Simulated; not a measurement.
## W, response to strain

Start from W in the bcc (W type) structure (space group Im-3m, No. 229; relaxed with 0.1 eV smearing).

```
CELL_PARAMETERS angstrom
     -1.59190     1.59190     1.59190
      1.59190    -1.59190     1.59190
      1.59190     1.59190    -1.59190
ATOMIC_POSITIONS crystal
  W  0.00000 0.00000 0.00000
```

Cartesian axes are those of the cell as printed.

Strains are applied to the cell and any free atomic positions relax.

Calculations: PBE (plane waves to 420 eV, PAW, without spin-orbit coupling).

Notes on the quantities. pressure: mean of the normal stresses, compression positive; energy relative to the base: free energy F.

```json
[
 {"variant": "base", "pressure": "0.0 GPa", "energy relative to the base": "0 meV/atom", "volume per atom": "16.14 Å³"},
 {"variant": "tensor shear ε_xy = +1.43 %", "pressure": "0.2 GPa", "energy relative to the base": "+5.8 meV/atom", "volume per atom": "16.13 Å³"},
 {"variant": "tensor shear ε_xy = +1.14 %", "pressure": "0.1 GPa", "energy relative to the base": "+3.7 meV/atom", "volume per atom": "16.13 Å³"},
 {"variant": "tensor shear ε_xy = +1.71 %", "pressure": "0.3 GPa", "energy relative to the base": "+8.3 meV/atom", "volume per atom": "16.13 Å³"},
 {"variant": "tensor shear ε_xy = +0.29 %", "pressure": "0.0 GPa", "energy relative to the base": "+0.2 meV/atom", "volume per atom": "16.14 Å³"},
 {"variant": "tensor shear ε_xy = +2.00 %", "pressure": "0.4 GPa", "energy relative to the base": "+11 meV/atom", "volume per atom": "16.13 Å³"},
 {"variant": "tensor shear ε_xy = +0.86 %", "pressure": "0.1 GPa", "energy relative to the base": "+2.1 meV/atom", "volume per atom": "16.14 Å³"},
 {"variant": "tensor shear ε_xy = +0.57 %", "pressure": "0.0 GPa", "energy relative to the base": "+0.9 meV/atom", "volume per atom": "16.14 Å³"}
]
```

No phonon test of stability was made. The final runs are not spin-polarised.

The program is an electronic-structure code.
